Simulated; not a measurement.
How the smallest direct gap on the k points sampled of HfO₂ (Fm-3m, No. 225, 3 atoms in the cell; start COD 9009016; high-temperature phase) moves with the method

No measured value is used here.

```json
[
 {"level (code)": "PBE", "value (eV)": "3.72", "cell (Å³/atom)": "11.15"},
 {"level (code)": "PBEsol+SOC", "value (eV)": "3.60", "cell (Å³/atom)": "11.15"},
 {"level (code)": "r²SCAN", "value (eV)": "4.21", "cell (Å³/atom)": "11.15"},
 {"level (code)": "r²SCAN+rVV10", "value (eV)": "4.28", "cell (Å³/atom)": "10.71"},
 {"level (code)": "dielectric-dependent PBEsol hybrid", "value (eV)": "5.32", "cell (Å³/atom)": "11.15"},
 {"level (code)": "HSE06+SOC", "value (eV)": "5.32", "cell (Å³/atom)": "11.15"},
 {"level (code)": "PBE0", "value (eV)": "6.06", "cell (Å³/atom)": "11.15"},
 {"level (code)": "r²SCAN0", "value (eV)": "6.40", "cell (Å³/atom)": "11.15"}
]
```

Computed values are for a static lattice. Levels without +SOC have no spin–orbit coupling; where heavier elements are present it shifts gaps, mostly down, and can invert bands.  The dielectric-dependent PBEsol hybrid took an exact-exchange fraction of 0.185 (1/ε∞ as computed). Values are at a fixed cell, not relaxed at this level and not confirmed as the measured one; r²SCAN+rVV10 at the level's own equilibrium cell. Cutoffs and k meshes differ between the levels. The program's density-functional and Hartree–Fock values are scalar-relativistic unless marked +SOC, with PAW data made under PBE.

The program is an electronic-structure code.
